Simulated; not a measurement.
Consider a (110) superlattice of 1 layers of GaAs and 15 of MgSe (both in the zinc blende type), in-plane lattice that of GaAs; the cell holds Ga1As1Mg15Se15 (MgSe held in this type, which need not be the stable form); the substrate's cell, relaxed on its own mesh, departs from cubic by 0.1 %.

Level of theory: PBE (plane waves to 420 eV, PAW). Scalar-relativistic, without spin–orbit coupling; PBE gaps are too small against experiment. Its k-point mesh 8×6×1, Fermi–Dirac width 0.01 eV.

Q: Predict its period and gap.

A: 
- period: 35.21 Å
- in-plane lattice vector: 4.064 Å
- strain of bulk MgSe held on this lattice, in plane and along the normal: -4.13 and -4.23 %, then +4.22 %
- PBE gap of the superlattice over the mesh and listed points off it: 1.83 eV
